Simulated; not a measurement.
System: CsCl-type AlIr (cell taken from a computed entry). Method: PBE (PAW).

Settings: plane-wave cutoff 500 eV, no spin polarisation, scalar-relativistic PAW data made under PBE.

Computed at the level's own relaxed cell.

**Question.** What does this level give for the equilibrium volume per atom and lattice parameter a?

**Answer.** 
equilibrium volume per atom: 13.72 Å³/atom
lattice parameter a: 3.016 Å

Note: the relaxation could not lower the start's symmetry, so the cell can be a saddle point above a distorted one.

Spin–orbit coupling is not included.

Computing time: around 20 core-seconds (rough).
